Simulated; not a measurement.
# F on the (100) surface of silicon (p(2x2) alternately buckled dimers; a constructed slab, bottom: dihydride, held), one in a cell of 60 Å², started at the site 'bridge Si-Si (span 2.2 Å)'

Method: r2SCAN, at the PBE geometry and the start's symmetry (plane waves to 500 eV, PAW).

Slab: 41 atoms, 10.6 Å thick at the start with caps and adatoms under the adsorbate (thin: gaps and levels are the slab's own); k 3x3x1, smearing 0.01 eV, dipole-corrected; single point; on the structure that PBE left under its start's symmetry; spin-polarised, ending with about 1.0 μB a cell; orders that need a larger cell were not tried, no spin-orbit, no U, no dispersion correction. The program's check for a lower electronic state was not made. At the end it is bonded to Si. In PBE it is, or lies within 0.03 eV of, the lowest of the starts that converged; the order may differ at this level.

```yaml
adsorption energy against ½ F2(g) at the same level: -4.73 eV
change_of_the_step_from_the_bottom_to_the_top_vacuum_level_against_the_clean_slab: 0.30 eV
height of the binding atom over the mean of the host atoms within 0.3 Å of the top one: 1.414 Å
magnetic_moment_of_the_cell: 1.00 μB
nearest_host_atoms_of_the_binding_atom: Si at 1.63 Å, Si at 3.34 Å, Si at 3.34 Å
caution: the clean host was not checked against rearrangement in a larger or rattled cell
note: in the relaxation the adsorbate left its starting site by 1.5 Å
cost: roughly 18 core-minutes
```

A negative adsorption energy means that the adsorbate is more stable on the surface than in its reference.
